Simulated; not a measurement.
Subject: the surface energy of the CaO(100) slab, the mean of its two faces. Reaction: 7 CaO (rock salt) → cell A.

Cell A: a slab of CaO (rock salt, Fm-3m) cut along (100), 14 atoms, square cell of 3.42 Å (11.7 Å²), symmetry P4/mmm, 14.4 Å thick under 16 Å of vacuum, in-plane vectors held at the crystal's; planes from bottom to top: CaO × 7; all atoms within 0.5 Å of the crystal's sites, so no reconstruction; spin state with PBE: run without spin, k-point mesh 9×9×1.
```yaml
crystal:
  lattice:
    - [3.41583, 0.00000, 0.00000]
    - [0.00000, 3.41583, 0.00000]
    - [0.00000, 0.00000, 30.49214]
  atoms:
    - { symbol: Ca, position: [0.00000, 0.00000, 0.26356] }
    - { symbol: O, position: [0.50000, 0.50000, 0.26412] }
    - { symbol: Ca, position: [0.50000, 0.50000, 0.34150] }
    - { symbol: O, position: [0.00000, 0.00000, 0.34120] }
    - { symbol: Ca, position: [0.00000, 0.00000, 0.42078] }
    - { symbol: O, position: [0.50000, 0.50000, 0.42088] }
    - { symbol: Ca, position: [0.50000, 0.50000, 0.50000] }
    - { symbol: O, position: [0.00000, 0.00000, 0.50000] }
    - { symbol: Ca, position: [0.00000, 0.00000, 0.57922] }
    - { symbol: O, position: [0.50000, 0.50000, 0.57912] }
    - { symbol: Ca, position: [0.50000, 0.50000, 0.65850] }
    - { symbol: O, position: [0.00000, 0.00000, 0.65880] }
    - { symbol: Ca, position: [0.00000, 0.00000, 0.73644] }
    - { symbol: O, position: [0.50000, 0.50000, 0.73588] }
```

Reference: CaO (rock salt, Fm-3m), 2 atoms in the cell, a perfect crystal on lattice vectors that match the other cells', k-point mesh 9×9×12 on the run's own vectors.

Computed with an electronic-structure code (plane waves, PAW), its PAW set soft_1, cutoff 420 eV, 500 eV for r2SCAN. The structures are at rest with PBE, within the held lattices; other levels are single points on them. HSE06 runs on coarser k-point meshes, mended by the PBE difference between the two meshes. Neutral cells; Fermi-Dirac smearing of at most 0.05 eV in the solids, energies taken to zero width. The lattices are those relaxed with PBE, so at other levels the solids can be strained, which adds to the spread. A dispersion term (D3(BJ), or D4 for r2SCAN) was computed beside these levels and is taken off wherever the name lacks it. Nuclei at rest; no vibrational terms. No structure search was made; lower ones may exist. Values are for these cell sizes.

Q: Estimate the value that HSE06 returns for this input.

A: 0.72 J/m², for 7 CaO (rock salt) → cell A.

Q: Give the value at r2SCAN and say how far it parts from HSE06.

A: 
```
Functional  value (J/m²)  less HSE06
----------  ------------  ----------
r2SCAN              0.81        0.09
```

These two levels part by 0.09 J/m², from HSE06 (0.72) to r2SCAN (0.81); PBE's value isn't listed here.

The program is an electronic-structure code.
